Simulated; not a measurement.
Rutile IrO2 was calculated with r²SCAN-D4 (PAW).

Numerical settings: plane-wave cutoff 560 eV, 12×12×18 k mesh (along the axes of the cell as run), Fermi–Dirac smearing 0.05 eV, no spin polarisation, scalar-relativistic PAW data made under PBE.

The cell is scaled about its equilibrium volume:

Shape and atoms are relaxed at each volume.

| V (Å³/atom) | P (GPa) | c (Å) | a (Å) |
|---|---|---|---|
| 10.131 | 13.28 | 3.136 | 4.403 |
| 10.342 | 6.27 | 3.147 | 4.441 |
| 10.553 | 0.00 | 3.158 | 4.478 |
| 10.764 | -5.60 | 3.169 | 4.514 |
| 10.975 | -10.60 | 3.181 | 4.550 |

Note: the bulk modulus comes from volumes at which shape and atoms were relaxed.
